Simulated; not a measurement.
**Pd: response to strain**

Take Pd in the fcc (Cu type) structure (space group Fm-3m, No. 225; a = 3.9453 Å; relaxed with 0.1 eV smearing) as the base. Axes: x, y, z lie along the cube axes.

Strains are applied to the cell and any free atomic positions relax; under biaxial strain the out-of-plane vector relaxes too.

Level of theory: PBE, PAW, 420 eV (no spin-orbit coupling), earlier PAW set.

Notes on the quantities. pressure: mean of the normal stresses, compression positive; energy relative to the base: free energy F.

| variant | pressure | energy relative to the base | volume per atom | space group |
|---|---|---|---|---|
| base | 0.0 GPa | 0 meV/atom | 15.35 Å³ | Fm-3m (No. 225) |
| biaxial strain −0.37 %, plane normal [001], relaxed out of plane | 0.3 GPa | +0.2 meV/atom | 15.32 Å³ | I4/mmm (No. 139) |
| biaxial strain +4.55 %, plane normal [001], relaxed out of plane | -2.4 GPa | +19 meV/atom | 15.63 Å³ | I4/mmm (No. 139) |
| isotropic strain +3.97 % | -14.0 GPa | +95 meV/atom | 17.25 Å³ | Fm-3m (No. 225) |
| uniaxial strain ε_xx = −3.45 % | 6.5 GPa | +12 meV/atom | 14.82 Å³ | I4/mmm (No. 139) |
| uniaxial strain ε_xx = −2.45 % | 4.5 GPa | +6.1 meV/atom | 14.98 Å³ | I4/mmm (No. 139) |
| uniaxial strain ε_xx = −0.25 % | [?] | +0.1 meV/atom | 15.31 Å³ | I4/mmm (No. 139) |
| uniaxial strain ε_yy = +2.94 % | -4.4 GPa | +7.9 meV/atom | 15.80 Å³ | I4/mmm (No. 139) |
| uniaxial strain ε_zz = −0.66 % | 1.1 GPa | +0.4 meV/atom | 15.25 Å³ | I4/mmm (No. 139) |
| tensor shear ε_yz = −0.94 % | 0.1 GPa | +1.2 meV/atom | 15.35 Å³ | Immm (No. 71) |

### Question
Complete the table.

### Answer

- uniaxial strain ε_xx = −0.25 %, pressure: 0.4 GPa

No phonon test of stability was made. All final runs are without spin polarisation. Pd lies near a magnetic instability that expansion can trigger; it was not tested.
